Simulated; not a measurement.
Start of a relaxation of CdI2 on CdI2 (CdI2 octahedral (1T)):

```
CELL_PARAMETERS angstrom
      4.24647     0.00000     0.00000
     -2.12323     3.67755     0.00000
      0.00000     0.00000    27.98000
ATOMIC_POSITIONS crystal
  I  0.66667 0.33333 0.32166
  Cd 0.00000 0.00000 0.38313
  I  0.33333 0.66667 0.44460
  I  0.66667 0.33333 0.55540
  Cd 0.00000 0.00000 0.61687
  I  0.33333 0.66667 0.67834
```

The numbers are results of PBE (plane waves to 420 eV, PAW), not measurements. Spin–orbit coupling is left out. Its k-point mesh 9×9×1, Fermi–Dirac width 0.01 eV. A dipole correction is on.

Without a dispersion term the force test is met over a range of spacings. Held fixed: the whole cell; free forces relaxed under 0.012 eV/Å.

Task: What does it relax into, and how much energy is released?

Result: The energy falls by 0.112 eV, and the end has space group P-3m1, which the start had and the run cannot lower; the largest move of an atom within the cell is 0.711 Å (I1).

```
CELL_PARAMETERS angstrom
      4.24647     0.00000     0.00000
     -2.12323     3.67755     0.00000
      0.00000     0.00000    27.98000
ATOMIC_POSITIONS crystal
  I  0.66667 0.33333 0.29624
  Cd 0.00000 0.00000 0.35893
  I  0.33333 0.66667 0.42165
  I  0.66667 0.33333 0.57835
  Cd 0.00000 0.00000 0.64107
  I  0.33333 0.66667 0.70376
```
